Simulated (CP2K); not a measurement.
A user runs CP2K on Rb2WCl6 (Fm-3m, 9 atoms in the cell) and asks whether the run is sound. The aim is a self-consistent single point with DFT PBEsol, GPW, DZVP-MOLOPT-SR-GTH basis, GTH-PBE potentials (GTH_POTENTIALS).

Cell that was meant: a = 7.0407 Å, b = 7.0407 Å, c = 7.0407 Å, α = 60.00°, β = 60.00°, γ = 60.00°.

Part of the input:

```
    &COORD
      SCALED
      W        0.00000000     0.00000000     0.00000000
      Rb       3.52033100     2.03246400     1.43716925
      Rb      10.56099300     6.09739200     4.31150775
      Cl       7.04066200     6.20308013     4.38624055
      Cl       8.89235611     2.99585194     4.38624055
      Cl       7.04066200     1.92677587     1.36243645
      Cl       5.18896789     5.13400406     1.36243645
      Cl       8.89235611     5.13400406     1.36243645
      Cl       5.18896789     2.99585194     4.38624055
    &END COORD
    &KIND W
      BASIS_SET DZVP-MOLOPT-SR-GTH-q14
```

The program printed (abridged):

```
 GLOBAL| Method name                                                        CP2K
   [... lines left out ...]
                        No outer SCF

 Extrapolation method: initial_guess

 Number of electrons:                                                         74
 Number of occupied orbitals:                                                 37
 Number of molecular orbitals:                                                50

 Number of orbital functions:                                                132
 Number of independent orbital functions:                                    132
 SCF WAVEFUNCTION OPTIMIZATION

  Step     Update method      Time    Convergence         Total energy    Change
     1 NoMix/Diag. 0.30E+00      -    27.39170389      -176.0014396846 -1.76E+02
     2 Broy./Diag. 0.30E+00      -     2.23112199      -154.3346317091  2.17E+01
     3 Broy./Diag. 0.30E+00      -     3.10167367      -159.9493787521 -5.61E+00
     4 Broy./Diag. 0.30E+00      -     0.19691292      -164.5557573589 -4.61E+00
     5 Broy./Diag. 0.30E+00      -     0.60829130      -164.3790713431  1.77E-01
     6 Broy./Diag. 0.30E+00      -     1.87365548      -164.2251756320  1.54E-01
   [... 34 lines left out ...]
    41 Broy./Diag. 0.30E+00      -     0.00000154      -164.2867102718 -1.27E-06
    42 Broy./Diag. 0.30E+00      -     0.00000120      -164.2867117486 -1.48E-06
    43 Broy./Diag. 0.30E+00      -     0.00000108      -164.2867127983 -1.05E-06
    44 Broy./Diag. 0.30E+00      -     0.00000037      -164.2867129127 -1.14E-07
  *** SCF run converged in    44 steps ***

  Overlap energy of the core charge distribution:               3.00682330255910
  Self energy of the core charge distribution:               -397.93656062524667
  Core Hamiltonian energy:                                    128.98826945155733
  Hartree energy:                                             139.94776306705219
  Exchange-correlation energy:                                -38.29309590138838
  Smearing free energy correction:                              0.00008779277309
  Fermi energy:                                                 0.11091482662776

  Total energy:                                              -164.28671291269237

 ENERGY| Total FORCE_EVAL ( QS ) energy [hartree]           -164.286712051011875

   [... lines left out ...]
 STRESS|                        x                   y                   z
 STRESS|      x        6.41274760911E+06  -4.08713109294E+05  -2.01363922202E+06
 STRESS|      y       -4.08713109294E+05   8.02291328721E+06  -1.80152270309E+06
 STRESS|      z       -2.01363922202E+06  -1.80152270309E+06   8.15124884377E+06
 STRESS| 1/3 Trace                                             7.52896991336E+06
```

### Question
Can these results be used? Check the input.

### Answer
The run is not sound. The fault is fractional and Cartesian coordinates mixed up. The same three numbers mean different points as fractional and as Cartesian coordinates. To fix it, make label and numbers agree, by changing either. The run converged in 44 iterations without an error; against the sound input the free energy rises by 127 eV/atom, the pressure goes from -0.38 to 752.9 GPa and the largest force goes from 0.027 to 1755 eV/Å.

An input that runs soundly differs in these lines (not the only fix; some lines may just follow from the change or write a value another way):
```diff
-      Rb       3.52033100     2.03246400     1.43716925
-      Rb      10.56099300     6.09739200     4.31150775
-      Cl       7.04066200     6.20308013     4.38624055
-      Cl       8.89235611     2.99585194     4.38624055
-      Cl       7.04066200     1.92677587     1.36243645
-      Cl       5.18896789     5.13400406     1.36243645
-      Cl       8.89235611     5.13400406     1.36243645
-      Cl       5.18896789     2.99585194     4.38624055
+      Rb       0.25000000     0.25000000     0.25000000
+      Rb       0.75000000     0.75000000     0.75000000
+      Cl       0.23700000     0.76300000     0.76300000
+      Cl       0.76300000     0.23700000     0.76300000
+      Cl       0.76300000     0.23700000     0.23700000
+      Cl       0.23700000     0.76300000     0.23700000
+      Cl       0.76300000     0.76300000     0.23700000
+      Cl       0.23700000     0.23700000     0.76300000
```

With that input, the run converged in 20 iterations: free energy E − TS -5612.7558 eV; Fermi level (on the code's own zero) 4.07 eV; pressure -0.38 GPa; largest force (vector length) 0.027 eV/Å (DFT PBEsol, GPW, DZVP-MOLOPT-SR-GTH basis, GTH-PBE potentials (GTH_POTENTIALS)).

On the sound input: the starting cell comes from a database of published, mostly measured structures (it also holds non-ambient and calculated ones), without a prior relaxation at this level. Spin polarisation is off, though W(IV) is a 5d² ion that carries a local moment: the energy and Fermi level belong to a non-magnetic state, not to the ground state. Values carry the incompleteness of an atom-centred basis. The potentials were made for another functional than the one used.
